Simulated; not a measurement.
A thermal frame of WS2 (2H layers), cell W32S64, with the crystal as the starting point [in the run: it stayed crystalline; mean temperature 930 K (target 940 K); density 7.61 g/cm³, volume +2 % from the start crystal's; under uneven stress (diagonal components 0.8 GPa apart)], from MD with PBE + D3(BJ) at 940 K. The numbers are results of PBE + D3(BJ) (plane waves, PAW), not measurements.

```yaml
plane_wave_cutoff: 420 eV
k-points: Γ only
Fermi-Dirac width: 0.081 eV
spin: not polarised; no spin-orbit coupling
```

A check of the k-sampling: on the last frame of the same run a denser mesh moved the PBE + D3(BJ) forces by 0.034 eV/Å rms, the static pressure by -0.39 GPa and the free energy by -18 meV/atom.

```yaml
crystal:
  lattice:
    - [12.70791, 0.00000, 0.00000]
    - [0.00000, 11.03786, 0.00000]
    - [0.00000, 0.00000, 12.34944]
  atoms:
    - { symbol: S, position: [0.11494, 0.09496, 0.34660] }
    - { symbol: S, position: [0.01042, 0.15885, 0.85911] }
    - { symbol: S, position: [0.01090, 0.17045, 0.61954] }
    - { symbol: S, position: [0.10437, 0.07566, 0.08927] }
    - { symbol: S, position: [0.25493, 0.33409, 0.35992] }
    - { symbol: S, position: [0.11536, 0.41215, 0.87867] }
    - { symbol: S, position: [0.11719, 0.41869, 0.61641] }
    - { symbol: S, position: [0.98292, 0.33323, 0.10753] }
    - { symbol: W, position: [0.12868, 0.08080, 0.73573] }
    - { symbol: W, position: [0.98024, 0.16308, 0.22380] }
    - { symbol: W, position: [0.24730, 0.33760, 0.75403] }
    - { symbol: W, position: [0.11432, 0.42181, 0.23054] }
    - { symbol: S, position: [0.10319, 0.59345, 0.36484] }
    - { symbol: S, position: [0.99541, 0.67042, 0.86141] }
    - { symbol: S, position: [0.99299, 0.66791, 0.61402] }
    - { symbol: S, position: [0.12137, 0.58250, 0.10009] }
    - { symbol: S, position: [0.23063, 0.82342, 0.36749] }
    - { symbol: S, position: [0.14347, 0.91332, 0.86318] }
    - { symbol: S, position: [0.12206, 0.92182, 0.59202] }
    - { symbol: S, position: [0.98481, 0.83176, 0.09624] }
    - { symbol: W, position: [0.10988, 0.58108, 0.74175] }
    - { symbol: W, position: [0.99231, 0.66257, 0.22532] }
    - { symbol: W, position: [0.24315, 0.82697, 0.72227] }
    - { symbol: W, position: [0.10867, 0.91327, 0.23831] }
    - { symbol: S, position: [0.36077, 0.08400, 0.35172] }
    - { symbol: S, position: [0.25422, 0.15794, 0.86590] }
    - { symbol: S, position: [0.26233, 0.16294, 0.60125] }
    - { symbol: S, position: [0.36628, 0.09670, 0.10924] }
    - { symbol: S, position: [0.49865, 0.34231, 0.35472] }
    - { symbol: S, position: [0.36901, 0.42679, 0.87459] }
    - { symbol: S, position: [0.36268, 0.41958, 0.62610] }
    - { symbol: S, position: [0.24325, 0.33974, 0.10539] }
    - { symbol: W, position: [0.37753, 0.08388, 0.73078] }
    - { symbol: W, position: [0.23559, 0.17935, 0.23004] }
    - { symbol: W, position: [0.49418, 0.32894, 0.73645] }
    - { symbol: W, position: [0.36642, 0.43108, 0.23746] }
    - { symbol: S, position: [0.37385, 0.59768, 0.37869] }
    - { symbol: S, position: [0.23078, 0.66404, 0.86878] }
    - { symbol: S, position: [0.23238, 0.64790, 0.60619] }
    - { symbol: S, position: [0.36523, 0.58676, 0.11147] }
    - { symbol: S, position: [0.48116, 0.82844, 0.36666] }
    - { symbol: S, position: [0.36601, 0.90631, 0.85713] }
    - { symbol: S, position: [0.38007, 0.92019, 0.59282] }
    - { symbol: S, position: [0.23326, 0.83645, 0.11321] }
    - { symbol: W, position: [0.35478, 0.58594, 0.75036] }
    - { symbol: W, position: [0.23689, 0.66987, 0.23636] }
    - { symbol: W, position: [0.49949, 0.83907, 0.73865] }
    - { symbol: W, position: [0.35640, 0.91034, 0.23668] }
    - { symbol: S, position: [0.61642, 0.07902, 0.35732] }
    - { symbol: S, position: [0.49616, 0.17296, 0.86191] }
    - { symbol: S, position: [0.49442, 0.17118, 0.58891] }
    - { symbol: S, position: [0.59943, 0.09258, 0.10651] }
    - { symbol: S, position: [0.74473, 0.33194, 0.35745] }
    - { symbol: S, position: [0.62377, 0.41555, 0.86333] }
    - { symbol: S, position: [0.62583, 0.42916, 0.61769] }
    - { symbol: S, position: [0.49196, 0.34061, 0.11437] }
    - { symbol: W, position: [0.61837, 0.08730, 0.72883] }
    - { symbol: W, position: [0.49195, 0.16856, 0.24039] }
    - { symbol: W, position: [0.73819, 0.32920, 0.73463] }
    - { symbol: W, position: [0.61528, 0.41827, 0.22858] }
    - { symbol: S, position: [0.61539, 0.58808, 0.35283] }
    - { symbol: S, position: [0.48462, 0.68883, 0.87405] }
    - { symbol: S, position: [0.48687, 0.68318, 0.61655] }
    - { symbol: S, position: [0.60957, 0.57519, 0.09544] }
    - { symbol: S, position: [0.75241, 0.83249, 0.36915] }
    - { symbol: S, position: [0.61980, 0.92616, 0.86337] }
    - { symbol: S, position: [0.61723, 0.92659, 0.61548] }
    - { symbol: S, position: [0.49864, 0.84428, 0.10761] }
    - { symbol: W, position: [0.62340, 0.59051, 0.75008] }
    - { symbol: W, position: [0.49296, 0.66512, 0.23132] }
    - { symbol: W, position: [0.73615, 0.83301, 0.73911] }
    - { symbol: W, position: [0.61312, 0.91944, 0.23968] }
    - { symbol: S, position: [0.86848, 0.08133, 0.35472] }
    - { symbol: S, position: [0.74360, 0.15437, 0.87260] }
    - { symbol: S, position: [0.76230, 0.17407, 0.60968] }
    - { symbol: S, position: [0.85770, 0.08554, 0.10296] }
    - { symbol: S, position: [0.97683, 0.33316, 0.34283] }
    - { symbol: S, position: [0.87736, 0.41562, 0.85136] }
    - { symbol: S, position: [0.85330, 0.41457, 0.60651] }
    - { symbol: S, position: [0.73877, 0.32470, 0.10532] }
    - { symbol: W, position: [0.87752, 0.09091, 0.73781] }
    - { symbol: W, position: [0.72881, 0.15790, 0.23658] }
    - { symbol: W, position: [0.00402, 0.34333, 0.72726] }
    - { symbol: W, position: [0.86091, 0.41860, 0.22908] }
    - { symbol: S, position: [0.86203, 0.58107, 0.35474] }
    - { symbol: S, position: [0.75026, 0.66537, 0.87338] }
    - { symbol: S, position: [0.74191, 0.66335, 0.61412] }
    - { symbol: S, position: [0.85002, 0.57599, 0.09952] }
    - { symbol: S, position: [0.98165, 0.83176, 0.35498] }
    - { symbol: S, position: [0.87549, 0.91410, 0.87197] }
    - { symbol: S, position: [0.86170, 0.91602, 0.61232] }
    - { symbol: S, position: [0.74116, 0.83087, 0.10991] }
    - { symbol: W, position: [0.86937, 0.58543, 0.74054] }
    - { symbol: W, position: [0.73162, 0.66951, 0.23628] }
    - { symbol: W, position: [0.99570, 0.84765, 0.73750] }
    - { symbol: W, position: [0.86820, 0.91056, 0.22013] }
```

Q: Give the forces on all atoms (eV/Å), the Kohn-Sham gap at the supercell's Γ point.

A: 
```csv
atom,Fx Fy Fz
S1,-1.151 -0.799 1.334
S2,-1.024 1.647 0.591
S3,-1.163 -0.058 -2.343
S4,0.697 0.554 2.181
S5,-2.143 0.817 0.554
S6,0.018 0.448 -1.243
S7,2.935 0.736 -2.327
S8,0.819 0.435 -1.288
W9,2.206 -0.776 -0.724
W10,1.993 0.592 -0.160
W11,-1.201 -1.291 -1.927
W12,0.386 -0.296 0.770
S13,1.107 -1.347 -0.864
S14,-0.961 1.068 0.953
S15,-0.476 0.802 -0.176
S16,-0.516 0.178 0.537
S17,0.232 1.444 -0.120
S18,-2.096 0.267 -0.844
S19,-0.209 -0.273 1.826
S20,1.469 -0.664 0.223
W21,1.895 -0.318 -0.215
W22,-1.955 0.713 -0.240
W23,0.410 0.214 0.136
W24,0.406 0.814 -2.085
S25,-0.539 -0.017 1.294
S26,-0.059 0.392 -0.339
S27,-1.760 1.076 1.497
S28,-0.516 -1.239 0.297
S29,-0.978 -0.212 1.798
S30,0.716 -1.099 0.280
S31,0.548 0.234 -1.005
S32,-0.143 0.718 0.114
W33,0.005 -0.626 0.041
W34,1.048 -1.685 -1.583
W35,0.271 2.220 -0.205
W36,0.443 -1.416 0.301
S37,-0.832 -0.917 -2.315
S38,-0.013 1.075 -0.322
S39,0.637 1.057 0.776
S40,-0.303 0.863 -0.788
S41,0.934 0.492 -1.112
S42,0.100 1.310 -0.526
S43,-0.690 -0.439 2.036
S44,0.087 -0.422 -0.810
W45,2.721 0.942 -2.028
W46,0.317 -1.199 0.662
W47,-2.087 1.132 -0.263
W48,1.472 1.238 -0.507
S49,-1.237 0.251 3.148
S50,0.066 -1.228 -0.076
S51,0.492 0.186 2.132
S52,1.401 -1.418 -0.054
S53,-1.089 -0.121 0.229
S54,-0.920 -0.090 0.684
S55,-1.799 -0.200 -0.646
S56,-1.213 -0.856 -1.260
W57,0.929 1.631 1.744
W58,-1.185 0.958 -0.999
W59,2.310 0.156 2.327
W60,1.959 0.688 0.694
S61,-0.591 -1.228 1.976
S62,0.747 -2.055 -0.557
S63,0.519 -2.627 0.480
S64,0.390 1.077 0.950
S65,-1.137 0.245 -1.546
S66,-0.139 0.067 0.385
S67,0.697 -1.439 -2.197
S68,-1.610 -1.058 0.449
W69,-2.038 0.008 -1.103
W70,-1.106 1.721 0.201
W71,2.527 0.138 0.883
W72,0.851 -1.176 -0.718
S73,-0.891 -0.703 0.169
S74,0.321 1.158 -1.908
S75,-1.686 -1.084 -0.731
S76,-0.830 -0.719 -0.535
S77,2.172 -0.496 2.579
S78,-1.126 -0.715 1.290
S79,1.957 0.790 0.081
S80,-0.343 0.185 0.078
W81,-0.693 -2.105 1.291
W82,3.053 1.639 -2.117
W83,-3.349 -3.151 4.132
W84,-1.454 -0.146 -1.345
S85,0.212 0.580 0.073
S86,-0.260 0.616 -0.318
S87,-0.015 0.579 0.150
S88,0.954 1.157 0.618
S89,0.460 -0.650 0.194
S90,-0.803 0.838 -1.422
S91,0.566 0.684 0.439
S92,-1.573 0.215 -0.927
W93,-0.598 0.353 -1.208
W94,2.155 -0.537 -2.083
W95,1.088 -2.176 -0.538
W96,-1.202 1.672 3.067
```
* **Kohn-Sham gap at the supercell's Γ point**: 0.83 eV
